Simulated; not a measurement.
Start from KTaO₃ in the cubic perovskite structure (space group Pm-3m, No. 221; a = 3.9853 Å).

Level of theory: PBEsol, scalar-relativistic without spin-orbit coupling.

For the base:

The smallest direct gap comes out as 2.75 eV.

The change: the cell is scaled by 1.0120 in all directions, atoms relaxed at fixed cell.

**Question.** What does the calculation give for the mean gap deformation potential ΔEg/Δln V (of the indirect gap, R to Γ), smallest direct gap and energy relative to the base after the change?

**Answer.** The mean gap deformation potential ΔEg/Δln V of the indirect gap (R to Γ) is -2.1 eV; the smallest direct gap drops by 0.06 eV, from 2.75 eV to 2.69 eV; the energy rises by 10 meV/atom.

With Ta present, leaving out spin-orbit coupling can change the band edges. The scaled cell carries an imposed strain. Stability against distortions was not tested.
